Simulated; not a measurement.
TaC in the rock salt structure (space group Fm-3m, No. 225)

Space group Fm-3m (No. 225); a = b = c = 4.462 Å, α = β = γ = 90.00°

```
atom  site  symmetry       x       y       z
----  ----  --------  ------  ------  ------
C       4a      m-3m  0.0000  0.0000  0.0000
Ta      4b      m-3m  0.5000  0.5000  0.5000
```
(The calculation used a cell of 2 atoms; values per cell refer to that cell.)

Level of theory: plane-wave PAW DFT at the r2SCAN level (unnamed code 500 eV), no spin-orbit coupling. k-mesh 18×18×18 (Γ-centred); smearing 0.05 eV (Fermi–Dirac).

```json
{
 "volume_per_atom": "11.11 Å³",
 "density": "14.42 g/cm³",
 "band_gap": "zero",
 "total_energy": "-5098.680 eV/atom (σ→0; compares only within this code and set-up)"
}
```

No phonon test of stability was made. All final runs are without spin polarisation. An odd electron count without spin: TaC.
